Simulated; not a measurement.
A periodic model of liquid or glassy (it is in mid-quench) Ge30S30: The frame is taken from the quench, at a set temperature of 1015 K (mean kinetic temperature of the ramp that ends there 1135 K), run with the CHGNet potential and a short-range wall. The volume is set by the preparation, not predicted. It is a model cell: composition and starting density were chosen by hand, and all elements were melted together. Levels lie close to the Fermi energy in this frame, and no moments were tried. The stretch lasted under a few ps.

```xyz
60
Lattice="11.5968 0.0000 0.0000 0.0000 11.5968 0.0000 0.0000 0.0000 11.5968" Properties=species:S:1:pos:R:3 pbc="T T T"
Ge     0.0039     7.4104    10.9366
Ge     3.7425     4.9623     4.7485
Ge     5.3359     4.7836     7.1824
Ge     2.3539     7.7104    10.1763
Ge     4.3467     5.2442     0.3790
Ge    10.1241     1.4255     5.2993
Ge     6.7958     8.1972    10.4961
Ge     8.6630    11.2096     3.3686
Ge     4.0066     8.1858     5.2699
Ge     5.4142     0.3059    10.7418
Ge     3.5273     2.8924     8.6189
Ge     6.4386    10.4715     1.0898
Ge     3.1573     1.4272     0.8194
Ge     0.5425     7.4377     7.5119
Ge    10.3678     2.1698     1.6730
Ge     9.8058    10.1053    11.0161
Ge     1.4814    10.7674     5.3695
Ge     9.0544     5.4577     7.2374
Ge     3.6934    10.1589     6.6853
Ge     7.3663     3.3898     4.1144
Ge    10.6764    11.0200     8.1801
Ge     7.5127     5.3511     9.0581
Ge    11.5048     3.2912     8.9093
Ge     4.5525     9.7210     3.3458
Ge     9.2297     7.8231    10.1185
Ge    11.4029     5.3723     3.5076
Ge     7.8304     2.1100     8.4813
Ge    10.0483     9.5096     6.3887
Ge     6.3714     8.6276     5.8700
Ge     3.0586     2.2543     3.8553
S      4.1836     2.4643     6.1303
S     10.7053     8.5743     1.1496
S      3.0595     7.3277     3.5708
S      3.5412    11.3581     9.8408
S      1.8440     3.9025     7.9003
S      5.4478     4.1003     3.0200
S      8.3544     8.6098     7.1668
S      0.2104     8.5889     5.2973
S      4.9483     8.7020     0.9699
S      5.3969     7.0868     8.8662
S      0.1113     9.7232     9.6179
S     11.1120     0.3156     3.1034
S      7.1279     8.8380     3.7937
S      9.8067     3.2046     7.4349
S     10.9528     1.6807    10.2183
S      0.9344     0.2480     7.3248
S      8.2703     6.0409    11.1621
S      7.8136     0.6052     4.9669
S      8.2199     2.0586     2.2663
S      2.7317     7.2282     7.5554
S      8.7049     5.1351     4.4158
S      5.8095    10.4106     7.2137
S      4.8248     1.2448     2.1633
S      0.4024     3.6799     1.7312
S      2.5828     6.8437     0.6522
S      2.3463    10.9521     3.4744
S      3.0487     3.2884    11.0830
S      6.6588     3.3552     9.8609
S      7.5172     0.0691     9.3403
S      1.6817     4.2628     4.7437
```

Computed with PBE, scalar-relativistic without spin-orbit coupling (plane waves to 420 eV, PAW). Sampling: one k-point at (1/4, 1/4, 1/4); Fermi-Dirac width 0.1 eV; no spin polarisation. One k-point is coarse where levels lie close to the Fermi energy, as here: forces can move by some tenths of an eV/Å on a denser mesh.

### Question
What static pressure (without the ions' kinetic part) does the frame have on this sampling and cutoff?

### Answer
2.50 GPa

### Question
Which atoms bear the largest forces, and how large is the r.m.s. force component?

### Answer
S48 (3.99 eV/Å along [-0.15, 0.45, 0.88]), Ge8 (3.92 eV/Å along [0.26, -0.47, -0.85]), S35 (3.06 eV/Å along [-0.85, 0.45, -0.27]), Ge11 (2.88 eV/Å along [0.86, -0.47, 0.21]), Ge28 (2.59 eV/Å along [0.24, 0.71, -0.66]), S37 (2.49 eV/Å along [-0.43, -0.73, 0.53]), Ge13 (2.41 eV/Å along [-0.86, -0.32, -0.41]), Ge2 (2.40 eV/Å along [0.89, 0.37, 0.25]). The r.m.s. component is 0.92 eV/Å.
